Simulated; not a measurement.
# BaB6, response to strain

The parent structure is BaB6 (space group Pm-3m, No. 221; a = 4.241 Å). Axes: x, y, z lie along the cube axes.

Strains are applied to the cell and any free atomic positions relax; under biaxial strain the out-of-plane vector relaxes too.

Calculations: PBEsol, without spin-orbit coupling.

Notes on the quantities. pressure: mean of the normal stresses, compression positive.

| variant | pressure | shortest interatomic distance | space group |
|---|---|---|---|
| base | 0.0 GPa | 1.736 Å | Pm-3m (No. 221) |
| biaxial strain +0.47 %, plane normal [110], relaxed out of plane | -1.1 GPa | 1.739 Å | Cmmm (No. 65) |
| isotropic strain +1.42 % | -5.9 GPa | 1.770 Å | Pm-3m (No. 221) |
| tensor shear ε_xz = −3.16 % | 0.4 GPa | 1.738 Å | Cmmm (No. 65) |

Stability against distortions was not tested. The final runs are not spin-polarised.
